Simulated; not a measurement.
A thermal frame of free sheet of monolayer 1H MoSe2, cell Mo20Se40, with vacuum along z, from MD with PBE, large-core Se at 300 K. Computed with PBE, large-core Se (plane waves, PAW).

```yaml
plane_wave_cutoff: 420 eV
k-points: Γ only
Fermi-Dirac width: 0.050 eV
spin: not polarised; no spin-orbit coupling
```

A check of the k-sampling: on the last frame of the same run a denser mesh moved the PBE, large-core Se forces by 0.013 eV/Å rms and the free energy by 6 meV/atom.

```
CELL_PARAMETERS angstrom
     13.27964     0.00000     0.00000
     -8.29975    14.37560     0.00000
      0.00000     0.00000    16.33776
ATOMIC_POSITIONS crystal
  Se 0.17679 0.08433 0.59970
  Se 0.17899 0.08374 0.39693
  Mo 0.08377 0.14779 0.50067
  Se 0.15957 0.28256 0.60133
  Se 0.16346 0.27530 0.39428
  Mo 0.08324 0.34681 0.48998
  Se 0.16394 0.47690 0.59615
  Se 0.16829 0.48074 0.38905
  Mo 0.08190 0.54693 0.49666
  Se 0.17239 0.68208 0.59923
  Se 0.17406 0.68175 0.39376
  Mo 0.08905 0.75116 0.49238
  Se 0.15939 0.87743 0.59813
  Se 0.16450 0.88152 0.38688
  Mo 0.08766 0.94978 0.49823
  Se 0.41946 0.06715 0.60312
  Se 0.41522 0.07834 0.39480
  Mo 0.34798 0.14844 0.49943
  Se 0.42692 0.28361 0.60157
  Se 0.42089 0.28688 0.39579
  Mo 0.33671 0.34611 0.49776
  Se 0.41528 0.48011 0.59745
  Se 0.41729 0.48105 0.39500
  Mo 0.32665 0.54846 0.49695
  Se 0.42277 0.67906 0.59531
  Se 0.41363 0.67365 0.38951
  Mo 0.33915 0.74476 0.49407
  Se 0.43331 0.88527 0.59270
  Se 0.41645 0.87316 0.39211
  Mo 0.32607 0.94226 0.49359
  Se 0.66856 0.07293 0.59662
  Se 0.66799 0.07488 0.38600
  Mo 0.58537 0.13918 0.49284
  Se 0.66053 0.26520 0.59804
  Se 0.66379 0.27396 0.39285
  Mo 0.59246 0.34599 0.49997
  Se 0.67864 0.48321 0.59469
  Se 0.66531 0.46926 0.38783
  Mo 0.58859 0.54651 0.49221
  Se 0.67369 0.68210 0.58594
  Se 0.67908 0.67283 0.38530
  Mo 0.58842 0.74199 0.48011
  Se 0.67243 0.86996 0.59172
  Se 0.67420 0.87544 0.38313
  Mo 0.58662 0.94302 0.48877
  Se 0.91187 0.07601 0.59959
  Se 0.92659 0.08499 0.39166
  Mo 0.84032 0.15049 0.49392
  Se 0.92296 0.27923 0.59618
  Se 0.91915 0.28345 0.38679
  Mo 0.83389 0.34037 0.49485
  Se 0.91925 0.48089 0.59421
  Se 0.92126 0.48286 0.39067
  Mo 0.83525 0.54769 0.48708
  Se 0.92181 0.68426 0.59249
  Se 0.92643 0.68344 0.38656
  Mo 0.83778 0.74379 0.48766
  Se 0.91377 0.87901 0.59536
  Se 0.93270 0.89135 0.39530
  Mo 0.83485 0.94473 0.49229
```

### Question
Give the forces on atoms 5, 9, 15, 16, 17, 19, 22, 24, 27, 31, 40, 41, 49, 51, 54, 60 (eV/Å), the Kohn-Sham gap at the supercell's Γ point.

### Answer

| atom | Fx Fy Fz |
|---|---|
| Se5 | 0.693 0.392 0.123 |
| Mo9 | 1.063 0.192 -0.923 |
| Mo15 | 0.488 0.006 -0.274 |
| Se16 | -0.356 0.757 -0.914 |
| Se17 | 0.521 -0.244 -0.352 |
| Se19 | -0.152 -0.144 -0.109 |
| Se22 | 0.313 0.424 -0.301 |
| Mo24 | 1.873 -0.924 -0.770 |
| Mo27 | -0.190 0.283 0.603 |
| Se31 | 0.274 0.271 -0.696 |
| Se40 | -0.213 -0.307 0.726 |
| Se41 | -0.854 0.089 -0.540 |
| Se49 | -0.437 0.169 0.109 |
| Mo51 | -0.578 0.898 -0.231 |
| Mo54 | 0.504 0.181 1.018 |
| Mo60 | -0.132 0.998 -0.241 |
* **Kohn-Sham gap at the supercell's Γ point**: 1.54 eV
